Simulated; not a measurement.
Input and output of a zone-centre phonon calculation for TlIO3 (R3m, 5 atoms in the cell).

Method: LDA (PW92), default PAW files made with PBE (plane waves).

```
TlIO3
1.0
    3.16025     1.82457     2.66340
   -3.16025     1.82457     2.66340
    0.00000    -3.64914     2.66340
Tl I O
1 1 3
Cartesian
  0.00000   0.00000   0.06991
  0.00000   0.00000   4.00996
  1.39490   0.80535   4.86619
 -1.39490   0.80535   4.86619
  0.00000  -1.61069   4.86619
```

Reference input (self-consistent single point, DFT, LDA (PW92), plane waves, default PAW files made with PBE): basis.ecutwfc = 420 eV; kpoints.mp_grid.grid = 6 6 6; hamiltonian.xc = lda; hamiltonian.pseudopotentials = {kind: paw} (the program's default PAW files); scf.occupations.method = fermi_dirac; scf.occupations.width = 0.02 eV. This run's input differs from it in these lines:

Input:
```diff
@@ -13,3 +13,3 @@
 basis:
-  ecutwfc: 420.0 eV
+  ecutwfc: 210.0 eV
 kpoints:
@@ -20,7 +20,7 @@
 scf:
-  occupations: { method: fermi_dirac, width: 0.02 eV }
-output:
-  forces: true
-  eigenvalues: true
-  stress: true
+  occupations: { method: fixed }
+phonons:
+  method: dfpt
+  dielectric: true
+  rigid_motions: translations
```

Log, with long lists cut:

```
SCF iter   1: F=—  HF=-20140.074118 eV  |F-HF|=—  |Δ(HF+E_count)|=         —  Δρ=1.16e-1  dr2=6.42e0  ethr=1.77e-3  ⟨swp⟩=5.1  Hψ=12841  notcnv=0  defer=325
all-band conjugate gradients solve this SCF's bands
preconditioner: auto → Resta (q_TF=auto, 2.447 Å⁻¹)
SCF iter   2: F=—  HF=-20137.735686 eV  |F-HF|=—  |Δ(HF+E_count)|=    2.34e0  Δρ=3.13e-2  dr2=3.65e-1  ethr=1.77e-3  ⟨swp⟩=3.6  Hψ=8521  notcnv=0  defer=306
   [... lines left out ...]
SCF iter   7: F=—  HF=-20137.571817 eV  |F-HF|=—  |Δ(HF+E_count)|=   1.51e-6  Δρ=1.01e-5  dr2=1.32e-7  ethr=4.43e-9  ⟨swp⟩=2.0  Hψ=4899  notcnv=0  defer=311
SCF iter   8: F=—  HF=-20137.571816 eV  |F-HF|=—  |Δ(HF+E_count)|=   3.25e-8  Δρ=2.53e-6  dr2=8.21e-9  ethr=2.75e-10  ⟨swp⟩=2.2  Hψ=5175  notcnv=0  defer=311
SCF iter   9: F=—  HF=-20137.571816 eV  |F-HF|=—  |Δ(HF+E_count)|=   1.71e-9  Δρ=4.77e-7  dr2=2.97e-10  ethr=1.71e-11  ⟨swp⟩=2.1  Hψ=5631  notcnv=0  defer=311
SCF iter  10: F=-20137.571816 eV  HF=-20137.571816 eV  |F-HF|=1.09e-11  |Δ(HF+E_count)|=  7.64e-11  Δρ=1.26e-7  dr2=1.20e-11  ethr=1.00e-12  ⟨swp⟩=12.8  Hψ=19283  notcnv=0
SCF 1 converged in 10 iterations: F = -20137.571816 eV  dr2 = 1.20e-11
DFPT response loops at Γ: preconditioner auto → none (the input reference at scf.mixing.eps_inf says where Resta's filter doesn't serve); β = 0.50 …
── the response to a field inside a basis, on 8×8×8 k-points: an SCF that follows is theirs, and a resumed run solves both again ──
Crystal: 5 atoms, lattice volume = 92.144 Å³
Bands: 25, of which v1, the nominal top of the filled ones, is band 24 counted from 1 (23 counted from 0)
k-points: 60 of 512 (time reversal used)
Initial density: handed on by an earlier stage of this run
Initial wavefunctions: pseudopotential atomic-orbital guess (no wavefunctions were taken with the density)
Eigensolver: Dense (60 Hₖ)
   [... lines left out ...]
WARN: field response: ε∞ stands inside a basis, on 8×8×8 points …
Free energy (F): -20137.571816 eV
Fermi energy:    5.640649 eV
   [... lines left out ...]
       -122.95      1             0.0000
       -107.44      1             0.3357
       -103.86      1             0.0751
   [... 9 lines left out ...]
  optical modes at Γ + LO–TO along q̂ = [0.0000, 0.0000, 1.0000]:
      ω (cm⁻¹)  modes    IR ((D/Å)²/amu)
       -122.95      1             0.0000
       -107.44      2             0.6713
         45.71      2             2.7737
   [... 5 lines left out ...]
```

The run's two self-consistent calculations took 17 iterations together.

Summary of the result:
```
Property                                                                                                                                               Result
----------------------------------------------------------------------------------------  -------------------------------------------------------------------
Free energy E − TS (on the zero of these files)                                                                                                -20137.5718 eV
Top of the valence band (on the code's own zero)                                                                                                      5.64 eV
Gap on the k-point mesh                                                                                                                               2.71 eV
Zone-centre frequencies (cm⁻¹; negative means imaginary)                                  -123, -107, -107, 0, 0, 0, 46, 46, 71, 299, 299, 329, 510, 510, 617
ε∞ using 8×8×8 k-points, which may be far from converged in small-gap cells (xx, yy, zz)                                                     4.90, 4.90, 4.16
Born charges at that mesh (mean of the diagonal, e)                                                                Tl 1.87, I 3.81, O -1.89, O -1.89, O -1.89
```

The starting cell comes from a database of computed structures (which also holds hypothetical and non-ambient phases and stackings), without a prior relaxation at this level. Its lattice was rescaled by up to half a per cent. Spin-orbit coupling is off. The cutoff lies well below the one recommended for these files, so the frequencies may be far from converged, and the imaginary ones don't show that the crystal is unstable. The frequencies listed for the zone centre hold no LO-TO term.

Cost on one core of a shared machine: roughly 6 min.
